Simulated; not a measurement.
## C on the O site (C_O) (rutile GeO2 host)

Method: PBE, PAW (plane waves to 420 eV). Cell: 72 sites, 2×2×3; final energies on a 2×2×2 shifted mesh. Site at the start: the O site. Finite-size correction: monopole term and site-potential alignment. Dielectric constants: PBE linear response of the host. Finite-size and sampling errors can reach tenths of an eV here.  Spin–orbit coupling is left out. Each state is the lowest found from its start.

```tsv
charge	moment (μB)	largest move off a lattice site (Å)	image correction with alignment (eV)	above the lowest spin state (eV)
+1*	fractional	0.07	–	0.00
0	0.0	0.07	0.00	0.00
0	not spin-polarised	0.07	0.00	0.00
−1	1.0	0.09	0.11	0.00
−2†	not spin-polarised	0.10	0.43	0.00
```

* At this level the carrier isn't localised at the defect: at charge +1 holes occupy the valence band. Such a state is shallow or no state of the defect, and this cell gives it no level.

† Not settled in this cell, so no level is given: charge −2: level within 0.1 eV of a band edge or past it.

Starting moments that weren't kept: charge 0 began with 2 μB and ended with 0.0.

Transition levels above the valence-band maximum: ε(0/−1) = 0.94 eV. The host's PBE gap is 1.23 eV (far smaller than the measured gap). With charge −2 unsettled, it stays open whether charge −1 is the stable state anywhere in the gap.

Flagged in the runs: a host whose relaxation on this sampling wasn't shown to rest, a strain field that reaches the edge of the cell.

All states together cost around 2.5 core-hours (rough).
